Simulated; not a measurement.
The reference is TiAl (space group P4/mmm, No. 123; a = 2.8127 Å, c = 4.0619 Å; relaxed with 0.1 eV smearing). Axes: x, y, z lie along a, b, c of the conventional cell.

Level of theory: r2SCAN, PAW, 500 eV (no spin-orbit coupling), earlier PAW set.

Before the change:

```
Property                        Result
-----------------------------  -------
Shortest interatomic distance  2.813 Å
Pressure                       0.0 GPa
```

One thing is altered: uniaxial strain ε_zz = −0.54 %, all other strain components held at zero; the atoms relax in the strained cell.

Task: Predict the new energy relative to the base, shortest interatomic distance and pressure.

Result: The energy is nearly the same; the shortest interatomic distance stays 2.813 Å; the pressure (mean of the normal stresses, compression positive) goes from zero to 0.7 GPa.

Stability against distortions was not tested. The final runs are not spin-polarised.
